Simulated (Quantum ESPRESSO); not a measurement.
**A self-consistent single point of HgF (I4/mmm, 4 atoms in the cell) with Quantum ESPRESSO**

Level of theory: LDA (PZ), GBRV 1.5 ultrasoft (LDA) pseudopotentials (plane waves; Quantum ESPRESSO).

Input as run:

```fortran
&control
 calculation = 'scf',
 prefix = 'scf',
 outdir = './tmp/',
 pseudo_dir = './',
 tprnfor = .true.,
 tstress = .true.,
/
&system
 ibrav = 0,
 celldm(1) = 11.55953708,
 nat = 4,
 ntyp = 2,
 ecutwfc = 40,
 ecutrho = 200,
 occupations = 'fixed',
 nbnd = 23,
/
&electrons
 conv_thr = 1.0d-10,
 mixing_beta = 0.3,
/
ATOMIC_SPECIES
Hg   200.5920  hg_lda_v1.uspp.F.UPF
F     18.9984  f_lda_v1.4.uspp.F.UPF
CELL_PARAMETERS alat
  -0.29997547     0.29997547     0.90555477
   0.29997547    -0.29997547     0.90555477
   0.29997547     0.29997547    -0.90555477
ATOMIC_POSITIONS angstrom
Hg    0.00000000    0.00000000    9.79927512
Hg    0.00000000    0.00000000    1.27936089
F     0.00000000    0.00000000    7.62376336
F     0.00000000    0.00000000    3.45487264
K_POINTS automatic
4 4 4  0 0 0
```

Log, with long lists cut:

```
     Message from routine setup:
     using ibrav=0 with symmetry is DISCOURAGED, use correct ibrav instead
     G-vector sticks info
     --------------------
     sticks:   dense  smooth     PW     G-vecs:    dense   smooth      PW
     Sum        1625    1309    471                24031    17239    3797

     bravais-lattice index     =            0
     lattice parameter (alat)  =      11.5595  a.u.
     unit-cell volume          =     503.4630 (a.u.)^3
     number of atoms/cell      =            4
     number of atomic types    =            2
     number of electrons       =        38.00
     number of Kohn-Sham states=           23
     kinetic-energy cutoff     =      40.0000  Ry
     charge density cutoff     =     200.0000  Ry
     scf convergence threshold =      1.0E-10
     mixing beta               =       0.3000
     number of iterations used =            8  plain     mixing
     Exchange-correlation=  SLA  PZ   NOGX NOGC
                           (   1   1   0   0   0   0   0)

     crystal axes: (cart. coord. in units of alat)
               a(1) = (  -0.299975   0.299975   0.905555 )
               a(2) = (   0.299975  -0.299975   0.905555 )
               a(3) = (   0.299975   0.299975  -0.905555 )

     reciprocal axes: (cart. coord. in units 2 pi/alat)
               b(1) = (  0.000000  1.666803  0.552148 )
               b(2) = (  1.666803  0.000000  0.552148 )
               b(3) = (  1.666803  1.666803  0.000000 )

     ./hg_lda_v1.uspp.F.UPF
     Pseudo is Ultrasoft + core correction, Zval = 12.0
     Using radial grid of  985 points,  6 beta functions with:
     Q(r) pseudized with  8 coefficients,  rinner =    2.000   2.000   2.000
                                                       2.000   2.000

     ./f_lda_v1.4.uspp.F.UPF
     Pseudo is Ultrasoft, Zval =  7.0
     Using radial grid of  799 points,  4 beta functions with:
     Q(r) pseudized with  8 coefficients,  rinner =    0.950   0.950   0.950

     atomic species   valence    mass     pseudopotential
     Hg               12.00   200.59200     Hg( 1.00)
     F                 7.00    18.99840     F ( 1.00)

     16 Sym. Ops., with inversion, found

   Cartesian axes

     site n.     atom                  positions (alat units)
         1        Hg     tau(   1) = (   0.0000000   0.0000000   1.6019626  )
         2        Hg     tau(   2) = (   0.0000000   0.0000000   0.2091469  )
         3        F      tau(   3) = (   0.0000000   0.0000000   1.2463150  )
         4        F      tau(   4) = (   0.0000000   0.0000000   0.5647945  )

     number of k points=    13
                       cart. coord. in units 2pi/alat
        k(    1) = (   0.0000000   0.0000000   0.0000000), wk =   0.0312500
        k(    2) = (   0.4167007   0.4167007   0.0000000), wk =   0.1250000
        k(    3) = (  -0.8334015  -0.8334015   0.0000000), wk =   0.0625000
   [... 10 lines left out ...]

     Dense  grid:    24031 G-vectors     FFT dimensions: (  54,  54,  54)

     Smooth grid:    17239 G-vectors     FFT dimensions: (  48,  48,  48)

     Initial potential from superposition of free atoms

     starting charge      37.9999, renormalised to      38.0000

     Self-consistent Calculation

     iteration #  1     ecut=    40.00 Ry     beta= 0.30
     Davidson diagonalization with overlap
     ethr =  1.00E-02,  avg # of iterations =  3.5

     total energy              =    -312.06632132 Ry
     estimated scf accuracy    <       0.53296619 Ry

     iteration #  2     ecut=    40.00 Ry     beta= 0.30
     Davidson diagonalization with overlap
     ethr =  1.40E-03,  avg # of iterations =  2.1

     total energy              =    -312.16070498 Ry
     estimated scf accuracy    <       0.03295712 Ry

     iteration #  3     ecut=    40.00 Ry     beta= 0.30
     Davidson diagonalization with overlap
     ethr =  8.67E-05,  avg # of iterations =  3.4

     total energy              =    -312.15650005 Ry
     estimated scf accuracy    <       0.01281258 Ry

   [... 9 blocks of this kind left out ...]

     iteration # 13     ecut=    40.00 Ry     beta= 0.30
     Davidson diagonalization with overlap
     ethr =  1.06E-11,  avg # of iterations =  1.0

     total energy              =    -312.15776034 Ry
     estimated scf accuracy    <          3.1E-09 Ry

     iteration # 14     ecut=    40.00 Ry     beta= 0.30
     Davidson diagonalization with overlap
     ethr =  8.09E-12,  avg # of iterations =  2.2

     End of self-consistent calculation

          k = 0.0000 0.0000 0.0000 (  2145 PWs)   bands (ev):

   -15.9998 -15.5771  -1.5146   0.1793   0.1793   0.3292   0.4533   0.4533
     0.5005   0.7824   0.8822   1.1006   1.4239   1.4426   2.7317   2.9665
     2.9665   2.9822   2.9822   8.5877  11.0017  14.6140  14.6140

          k = 0.4167 0.4167 0.0000 (  2132 PWs)   bands (ev):

   -15.8640 -15.6484  -1.4126  -0.3027   0.0465   0.0689   0.4128   0.4856
     0.6423   0.6592   0.9265   1.1866   1.5659   1.6778   2.5989   2.9191
     2.9656   3.6563   4.3875   9.1168  11.3722  11.5970  12.8661

   [... 11 blocks of this kind left out ...]

     highest occupied, lowest unoccupied level (ev):     4.9365    6.3527

!    total energy              =    -312.15776034 Ry
     estimated scf accuracy    <          1.7E-11 Ry

     The total energy is the sum of the following terms:
     one-electron contribution =     -86.02526775 Ry
     hartree contribution      =      74.08435180 Ry
     xc contribution           =     -95.38726393 Ry
     ewald contribution        =    -204.82958046 Ry

     convergence has been achieved in  14 iterations

     Forces acting on atoms (cartesian axes, Ry/au):

     atom    1 type  1   force =     0.00000000    0.00000000   -0.00628106
     atom    2 type  1   force =     0.00000000    0.00000000    0.00628106
     atom    3 type  2   force =     0.00000000    0.00000000    0.01337078
     atom    4 type  2   force =     0.00000000    0.00000000   -0.01337078

     Total force =     0.020892     Total SCF correction =     0.000029

          total   stress  (Ry/bohr**3)                   (kbar)     P=      -57.30
  -0.00026288   0.00000000   0.00000000          -38.67        0.00        0.00
   0.00000000  -0.00026288   0.00000000            0.00      -38.67        0.00
   0.00000000   0.00000000  -0.00064281            0.00        0.00      -94.56

   JOB DONE.
```

The run converged in 14 iterations.

The starting cell comes from a database of computed structures (which also holds hypothetical and non-ambient phases and stackings), without a prior relaxation at this level. Its lattice was rescaled by up to half a per cent. Spin-orbit coupling is off. With a pressure of about -6 GPa the cell is away from its equilibrium volume at this level.

Cost on one core of a shared machine: roughly 50 s.
